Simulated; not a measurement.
# YN (model structure, started from the alpha GeTe type, Fm-3m, No. 225, 2 atoms in the cell)

These are PBE-D3(BJ) (PAW) values and carry that method's errors.

Settings: plane-wave cutoff 500 eV, 14×14×14 k mesh, Fermi–Dirac smearing 0.05 eV, scalar-relativistic PAW data made under PBE.

Cell (relaxed at this level):

```
CELL_PARAMETERS angstrom
      1.72136     0.99383     2.81113
     -1.72136     0.99383     2.81113
      0.00000    -1.98766     2.81112
ATOMIC_POSITIONS crystal
  Y  0.75000 0.75000 0.75000
  N  0.25000 0.25000 0.25000
```

For YN (model structure, started from the alpha GeTe type, Fm-3m, No. 225, 2 atoms in the cell), the band gap is 0.17 eV (on the SCF k mesh).

Spin–orbit coupling is not included.

Computed values are for the static lattice.

A model structure was made by putting elements into a prototype or built by hand; here it ended with the formula and space group of a phase in our tables.

The program is an electronic-structure code.
